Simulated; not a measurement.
The starting structures come from a database of crystals and need not be the phases stable at ambient conditions.

 Where the default PAW files enter, the runs use the earlier of the program's two default sets.

By LDA and PBEsol, the system below comes out a metal.

Here is the system:

```
Mn
1.0
    4.02620     0.00000     0.00000
    0.00000     4.30181     0.00000
    0.00000     2.15090     1.24182
Mn
2
Direct
  0.25000   0.33333   0.00000
  0.75000   0.66667   0.00000
```

Space group of this cell: P6_3/mmc, hcp (Mg type). The cell is taken as given; by PBEsol its mean pressure is -11.5 GPa.

The current runs along the normal of the first two printed vectors, the (110) plane. All runs by the program, plane waves and PAW, without spin-orbit coupling and without spin polarisation, so that Mn is held non-magnetic and no magnetic order was tried; the base is PBEsol.

| run | mean pressure (GPa) | G/A, both spins (10¹⁵ S/m²) |
|---|---|---|
| base | -11.5 | 1.43 |
| all lengths scaled by 0.98 | 6.5 | ? |
| all lengths scaled by 1.02 | -25.0 | ? |
| lda in place of pbesol | -19.6 | 1.46 |
| lengths across the current scaled by 0.98, ions clamped | 0.0 | ? |
| lengths along the current scaled by 1.03, ions clamped | -18.5 | 1.41 |

Q: Some entries are withheld; supply them.

A: 
- all lengths scaled by 0.98, G/A, both spins (10¹⁵ S/m²): 1.52
- all lengths scaled by 1.02, G/A, both spins (10¹⁵ S/m²): 1.35
- lengths across the current scaled by 0.98, ions clamped, G/A, both spins (10¹⁵ S/m²): 1.49
